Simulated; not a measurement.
## Thickness series in GaNi

The reference is GaNi in the CsCl type structure (space group Pm-3m, No. 221; a = 2.873 Å; non-magnetic). Axes: x, y, z lie along the cube axes.

Free-standing slabs (2 atom(s) a layer) normal to [110] with 15 Å of vacuum; in-plane cell held at bulk.

All numbers come from PBEsol (plane waves to 420 eV, PAW, no SOC).

Notes on the quantities. layer's space group: with vacuum; excess energy per area of both faces: slab less bulk energy over the cell's area: twice a surface energy; uncertain by up to 0.2 J/m².

```tsv
variant	layer's space group	excess energy per area of both faces	thickness between the outermost nuclei	shortest interatomic distance
base	–	–	–	2.488 Å
1 layer	Pmmm (No. 47)	–	–	2.488 Å
2 layers	Pmma (No. 51)	2.75 J/m²	2.27 Å	2.498 Å
3 layers	Pmmm (No. 47)	2.6 J/m²	4.35 Å	2.391 Å
4 layers	Pmma (No. 51)	2.6 J/m²	6.38 Å	2.389 Å
5 layers	Pmmm (No. 47)	2.6 J/m²	8.42 Å	2.397 Å
6 layers	Pmma (No. 51)	2.6 J/m²	10.46 Å	2.395 Å
7 layers	Pmmm (No. 47)	2.6 J/m²	12.49 Å	2.395 Å
```

The excess energy carries the mismatch between the slab's and the bulk's meshes. No phonon test of stability was made. Seeded moments were not kept for the base. All final runs are without spin polarisation.

The program is an electronic-structure code.
